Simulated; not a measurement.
**Step by step: formation energy of CuCl (zinc blende, F-43m) from the elements**

Subject: the formation energy of CuCl (zinc blende, F-43m) from the elements. Reaction: Cu (fcc) + 1/2 Cl2 (gas) → CuCl (zinc blende). A negative value means that the right-hand side lies lower. The value is per atom of the solid.

CuCl (zinc blende, F-43m), 2 atoms in the cell; spin state with PBE: run without spin. Conventional cell: a = b = c = 5.4241 Å, α = β = γ = 90.00°.

The program with PAW potentials; structures come from PBE relaxations, nuclei static, no net charge. The program runs with its default PAW set. Other levels take these structures, unless marked own geometry. The lattices are those relaxed with PBE, so at other levels the solids can be strained, which adds to the spread. A dispersion term (D3(BJ), or D4 for r2SCAN) was computed beside these levels and is taken off wherever the name lacks it. The d electrons get no Hubbard U.

Total energies of the cells in eV, at zero smearing width. They compare only within one column; the weights balance every element.

```csv
cell,atoms,weight,r2SCAN,r2SCAN (own geometry)
CuCl (zinc blende),2,+2,-7715.85431,-7715.86342
Cu (fcc),1,−2,-6631.22729,-6631.23829
Cl2 (gas),2,−1,-2167.03331,-2167.03520
```

r2SCAN: 2 × (-7715.85431) − 2 × (-6631.22729) − (-2167.03331) = -2.221 eV; dividing by 4 atoms gives -0.56 eV/atom.

r2SCAN (own geometry): 2 × (-7715.86342) − 2 × (-6631.23829) − (-2167.03520) = -2.215 eV; dividing by 4 atoms gives -0.55 eV/atom.

What follows from the r2SCAN value: A formula unit of CuCl has 2 atoms, so it forms with -0.5552 × 2 = -1.110 eV, or -107.1 kJ/mol at 96.485 kJ/mol per eV.
